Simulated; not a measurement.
Here is the system:

End structure of a 2x2 cell of the 1x1 (100) surface of rock-salt TiC (cut with top plane C + Ti), relaxed from a rattled start:

```
CELL_PARAMETERS angstrom
      6.12783     0.00000     0.00000
      0.00000     6.12783     0.00000
      0.00000     0.00000    25.50000
ATOMIC_POSITIONS crystal
  C  0.00000 0.00000 0.37102
  C  0.00000 0.50000 0.37102
  C  0.50000 0.00000 0.37102
  C  0.50000 0.50000 0.37102
  Ti 0.25000 0.25000 0.37574
  Ti 0.25000 0.75000 0.37574
  Ti 0.75000 0.25000 0.37574
  Ti 0.75000 0.75000 0.37574
  C  0.25000 0.25000 0.45751
  C  0.25000 0.75000 0.45751
  C  0.75000 0.25000 0.45751
  C  0.75000 0.75000 0.45751
  Ti 0.00000 0.00000 0.45820
  Ti 0.00000 0.50000 0.45820
  Ti 0.50000 0.00000 0.45820
  Ti 0.50000 0.50000 0.45820
  C  0.99999 0.99997 0.54254
  C  0.99999 0.49997 0.54254
  C  0.49999 0.99997 0.54254
  C  0.49999 0.49998 0.54254
  Ti 0.24999 0.24997 0.54183
  Ti 0.25000 0.74997 0.54183
  Ti 0.74999 0.24997 0.54183
  Ti 0.74999 0.74997 0.54183
  C  0.24998 0.24994 0.62905
  C  0.24998 0.74994 0.62905
  C  0.74998 0.24994 0.62905
  C  0.74997 0.74995 0.62905
  Ti 0.99999 0.99996 0.62432
  Ti 0.99999 0.49996 0.62432
  Ti 0.49998 0.99996 0.62432
  Ti 0.49999 0.49996 0.62432
```

Slab: 32 atoms, 6.6 Å thick at the start (thin: gaps and levels are the slab's own); k 5x5x1, smearing 0.1 eV, dipole-corrected; 16 atoms held, the rest relaxed; no spin, no spin-orbit, no U.

Q: Estimate the work function of the top face that PBE run with an electronic-structure code returns for this input.

A: 4.45 eV
